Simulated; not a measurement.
Point defect Ga interstitial in an ordered model of crystalline InGaZnO4 (ordered Ga and Zn layers)

Calculation: PBE, PAW (plane waves to 420 eV). A supercell of 189 sites (3×3×1 repeats of a cell of 21 atoms) was used; the energies come from a 2×2×1 Γ-centred sampling of its zone. Site at the start: void with 3O nearest, no. 2. Energies of charged states are corrected for periodic images (point charge plus alignment at distant sites). Dielectric constants: PBE linear response of the host. Host gap at this level: 1.11 eV. A cell of this size leaves errors of a few tenths of an eV. PBE underestimates the host's gap, which shifts levels and can delocalise carriers. Spin–orbit coupling is left out. Each state is the lowest found from its start.

The name describes the start; the neighbours show where the atoms ended.

Charges with a result: +3, +2, +1, 0. Others weren't obtained, and one of them could lie lower, also by skipping a charge.

```csv
charge,moment (μB),point group,largest move off a lattice site (Å),neighbours of the last Ga atom of the defect at the end (Å),image correction with alignment (eV)
+3,not spin-polarised,–,0.89,"O 1.83, O 1.83, O 1.92, O 1.92",0.90
+2*,quenched,Cs,0.90,"O 1.83, O 1.83, O 1.93, O 1.93",–
+1*,not spin-polarised,Cs,0.90,"O 1.83, O 1.83, O 1.94, O 1.94",–
0†,quenched,–,0.89,"O 1.83, O 1.84, O 1.94, O 1.94",0.00
```

* At this level the carrier isn't localised at the defect: at charge +2 electrons occupy the conduction band; at charge +1 electrons occupy the conduction band. Such a state is shallow or no state of the defect, and this cell gives it no level.

† Not settled in this cell, so no level is given: charge 0: forces over 0.15 eV/Å on the final mesh, a level filled in part, carriers not clearly localised, level within 0.1 eV of a band edge or past it.

Point groups are those of the whole cell at tolerances of 0.03 and 0.1 Å ("near" where only the looser one holds); none is given for unsettled states.

Starting moments that weren't kept: charge +2 began with 1 μB and ended with 0.0; charge 0 began with 1 μB and ended with 0.0.

Not the lowest form: the same atoms on another site or from another start ended lower, by 0.85 eV at charge +3.

Flagged in the runs: a doubtful potential alignment, a host whose relaxation on this sampling wasn't shown to rest, a strain field that reaches the edge of the cell, host ions not shown at rest.
